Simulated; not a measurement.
**A computed series for Bi2Se3: thickness series**

Base system: Bi2Se3 in the Bi2Te3 type structure (space group R-3m, No. 166; a = 4.144 Å, c = 28.448 Å (hexagonal axes)).

Free-standing slabs (5 atom(s) a layer) normal to the stacking axis with 15 Å of vacuum; in-plane cell relaxed.

Levels (PAW): PBE-D3(BJ) (420 eV, spin-orbit coupling left out); PBEsol-D3(BJ) (420 eV, no spin-orbit coupling).

The base cell above is that of PBE-D3(BJ); each level relaxes its own structures.

```csv
case,"thickness between the outermost nuclei, PBE-D3(BJ)","thickness between the outermost nuclei, PBEsol-D3(BJ)"
1 layer,7.04 Å,7.00 Å
2 layers,16.53 Å,16.24 Å
3 layers,26.00 Å,25.45 Å
```

PBE-D3(BJ) lies above PBEsol-D3(BJ) in every row, by 0.04 Å to 0.55 Å. They put the cases in the same order.

No phonon test of stability was made. All final runs are without spin polarisation.
